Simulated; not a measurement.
A 16-atom cell of Ga(P,As) started in the zinc blende structure, site fractions P 0.250, As 0.750, short-range order -0.11 in the first shell of the mixed sites (0 is random, a negative value favours unlike neighbours), space group Amm2 at the end, an ordered arrangement that its symmetry holds. The mixed sublattice has 8 sites.

The mixing enthalpy is taken against the end members in the zinc blende type, relaxed in the same cell and mesh.

Level of theory: PBE (plane waves to 420 eV, PAW). Spin–orbit coupling is left out; PBE gaps are too small against experiment. Its k-point mesh 4×4×4, Fermi–Dirac width 0.01 eV.

| cell | energy at zero smearing (eV) |
|---|---|
| GaP | -36316.459 |
| GaAs | -69118.845 |
| Ga4As3P | -60918.128 |

Problem. Work out the mixing enthalpy per mixed site and the interaction parameter Ω of a regular solution.

Solution. With x = 6/8 of the second end member, ΔH = [-60918.128 − 2/8 × (-36316.459) − 6/8 × (-69118.845)] / 8 = 15 meV against the separate end members. Ω = ΔH / x(1 − x) = 80 meV.
